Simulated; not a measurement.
Partial pair distribution functions of a relaxed model of amorphous zirconia (Zr₂₀O₄₀), broadened by 0.06 Å; density 5.34 g/cm³. Computed with PBE, scalar-relativistic without spin-orbit coupling (plane waves to 420 eV, PAW).

It comes from a melt-quench run on a machine-learned potential (CHGNet), relaxed afterwards by DFT. O atoms were pushed apart under 1.9 Å during the dynamics, to hinder bonds among them. The hot cell started wider than the set density and was brought back towards it in steps. It is the lowest in DFT energy of 2 quenches. It is a model cell: composition and starting density were chosen by hand, and all elements were melted together. No dispersion term was used. Its density started from a set value of 4.91 and ended at 5.34 g/cm³. The quench (nominally 600 K/ps over its main leg) was far faster than any real one, so the model tends to hold more defects than a real film. One small periodic cell is one sample of the glass; other quenches scatter about these values. Volume and shape were free in the relaxation. On a 2×2×2 Γ-centred mesh force components of up to 0.12 eV/Å stay, since the relaxation ran on the zone centre alone.

```
r (Å)  g Zr-O  g Zr-Zr  g O-O
-----  ------  -------  -----
1.70     0.00     0.00   0.00
1.80     0.11     0.00   0.00
1.90     0.66     0.00   0.00
2.00     3.50     0.00   0.00
2.10     7.26     0.00   0.00
2.20     5.37     0.00   0.00
2.30     2.69     0.00   0.01
2.40     1.21     0.00   0.42
2.50     0.53     0.00   1.90
2.60     0.10     0.00   2.42
2.70     0.11     0.00   2.44
2.80     0.19     0.00   2.04
2.90     0.14     0.00   2.06
3.00     0.04     0.10   1.98
3.10     0.15     0.62   1.21
3.20     0.26     1.01   1.23
3.30     0.41     2.66   0.91
3.40     0.36     4.36   0.89
3.50     0.47     2.72   0.87
3.60     0.67     2.30   0.57
3.70     0.82     2.18   0.66
3.80     1.07     1.65   0.74
3.90     0.99     1.92   0.87
4.00     1.10     1.46   1.08
4.10     1.28     0.95   1.27
4.20     1.41     0.99   1.24
4.30     1.31     0.65   0.77
4.40     1.33     0.24   0.57
```

Within 2.64 Å each Zr has 6.55 O neighbours on average.
